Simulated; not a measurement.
Consider In2Bi (space group P6_3/mmc, No. 194; a = 5.452 Å, c = 6.487 Å).

Levels (PAW): PBEsol (420 eV, spin-orbit coupling left out); PBEsol+SOC (420 eV, noncollinear with spin-orbit coupling).

The geometry is relaxed with PBEsol.

| Property | Result |
|---|---|
| PBEsol pressure | 0.0 GPa |

With PBEsol+SOC at the same geometry, the pressure goes from zero to 0.5 GPa.

Single points use the geometry relaxed with PBEsol. The spin-orbit shifts are approximate. Stability against distortions was not tested.
